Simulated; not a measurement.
**Zn(Ge,Sn)P2: SnZn$_{2}$GeP$_{4}$**

A 16-atom cell of Zn(Ge,Sn)P2 started in the chalcopyrite structure, site fractions Ge 0.500, Sn 0.500, short-range order -1.00 among the nearest mixed sites of the first mixed sublattice (0 is random, a negative value favours unlike neighbours), space group I-4 at the end, an ordered arrangement that its symmetry holds.

Calculation: PBE (plane waves to 420 eV, PAW). Spin–orbit coupling is left out. Its k-point mesh 4×4×2, Fermi–Dirac width 0.01 eV.

The volume per atom is 21.84 Å³, the P–Zn bonds (within 1.22 times the sum of covalent radii) is 2.393 Å on average, from 2.381 to 2.405 (16) and the Ge–P bonds (within 1.22 times the sum of covalent radii) is 2.368 Å on average, from 2.368 to 2.368 (8). The P–Sn bonds (within 1.22 times the sum of covalent radii) comes out as 2.536 Å on average, from 2.536 to 2.536 (8) and the PBE gap over the mesh and listed points off it is 0.94 eV.

```yaml
crystal:
  lattice:
    - [5.60152, 0.00000, 0.00000]
    - [0.00000, 5.60152, 0.00000]
    - [0.00000, 0.00000, 11.13605]
  atoms:
    - { symbol: Zn, position: [0.00000, 0.00000, 0.00000] }
    - { symbol: Zn, position: [0.50000, 0.50000, 0.50000] }
    - { symbol: Zn, position: [0.00000, 0.50000, 0.25000] }
    - { symbol: Zn, position: [0.50000, 0.00000, 0.75000] }
    - { symbol: Ge, position: [0.00000, 0.00000, 0.50000] }
    - { symbol: Ge, position: [0.50000, 0.50000, 0.00000] }
    - { symbol: Sn, position: [0.50000, 0.00000, 0.25000] }
    - { symbol: Sn, position: [0.00000, 0.50000, 0.75000] }
    - { symbol: P, position: [0.25929, 0.23508, 0.61931] }
    - { symbol: P, position: [0.75929, 0.73508, 0.11931] }
    - { symbol: P, position: [0.73508, 0.24071, 0.88069] }
    - { symbol: P, position: [0.23508, 0.74071, 0.38069] }
    - { symbol: P, position: [0.24071, 0.26492, 0.11931] }
    - { symbol: P, position: [0.74071, 0.76492, 0.61931] }
    - { symbol: P, position: [0.76492, 0.25929, 0.38069] }
    - { symbol: P, position: [0.26492, 0.75929, 0.88069] }
```
